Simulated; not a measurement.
For Be (Im-3m, No. 229, 1 atom in the cell; start mp-20; high-temperature phase), PBE (PAW) gives:

```
Property                   Result
-------------------  ------------
lattice parameter a       2.500 Å
cohesive energy      3.63 eV/atom
```

### Question
What does r²SCAN (PAW) give for the same quantities?

### Answer

- lattice constant a: 2.500 Å (is nearly the same)
- cohesive energy: 3.70 eV/atom (increases by 0.07 eV/atom)

Changes are worked out from the printed values.

Unless a cell is named, each level is at its own relaxed cell (PBE 7.81, r²SCAN 7.81 Å³/atom).

Caveats: the relaxation could not lower the start's symmetry, so the cell can be a saddle point above a distorted one (PBE, r²SCAN). The program's density-functional and Hartree–Fock values are scalar-relativistic unless marked +SOC, with PAW data made under PBE.

A start named mp-… is a Materials Project structure, which need not be a measured phase.
